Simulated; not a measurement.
**Effect of 2 layers on GaN**

Consider GaN in the zinc blende structure (space group F-43m, No. 216; a = 4.549 Å). Axes: x, y, z lie along the cube axes.

One thing is altered: a free-standing slab of 2 layers (4 atoms, 2 a layer) is cut normal to [110], with 15 Å of vacuum and the in-plane cell held at bulk.

The values are results of PBE (PAW, no spin-orbit coupling), not measurements. Settings: 10×7×1 k-points, 0.05 eV Fermi–Dirac smearing, for the changed cell.

Layer's space group (with vacuum): Pmn2_1 (No. 31)
Shortest interatomic distance: 3.496 bohr (base 3.722 bohr)
Band gap: 2.18 eV (base 1.54 eV)
Gap character: indirect, k = (0.100, 0.429, 0) in the run's primitive reciprocal basis → Γ
Excess energy per area of both faces (slab less bulk energy over the cell's area: twice a surface energy): 2.59 J/m²

Final structure:

```yaml
crystal:
  lattice:
    - [3.21628, 0.00000, 0.00000]
    - [0.00000, 4.54850, 0.00000]
    - [0.00000, 0.00000, 16.60814]
  atoms:
    - { symbol: N, position: [0.75000, 0.46618, 0.45251] }
    - { symbol: Ga, position: [0.25000, 0.28382, 0.47574] }
    - { symbol: N, position: [0.25000, 0.96618, 0.54749] }
    - { symbol: Ga, position: [0.75000, 0.78382, 0.52426] }
```

The excess energy carries the mismatch between the slab's and the bulk's meshes. Whether these cells are dynamically stable was not tested. This is not the structure that GaN has at room temperature and ambient pressure. Labels are those of the standard path for the cell's own space group.
